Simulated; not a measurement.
Lattice thermal conductivity of zinc blende AlP at 300 K from the phonon Boltzmann equation with three-phonon and isotope scattering (plane waves, PAW). Reference run: PBEsol, third-order constants from a 54-atom supercell out to 5.0 Å, harmonic mesh 6×6×6, k mesh 6×6×6, scattering mesh 17×17×17. Dynamical quadrupoles are not included in the interpolation of the phonons between the solved wave vectors. Unless called populations, κ holds the coherence term between modes besides the Boltzmann populations.

```tsv
run	highest ν (THz)	κ (W/m/K)
PBEsol, reference	14.61	84
LDA	14.78	88
PBE	14.43	…
```

Q: What belongs in the gaps?

A: 
- PBE, κ (W/m/K): 91

The PAW data sets were generated under PBE and serve the other functionals too.

The program is an electronic-structure code.
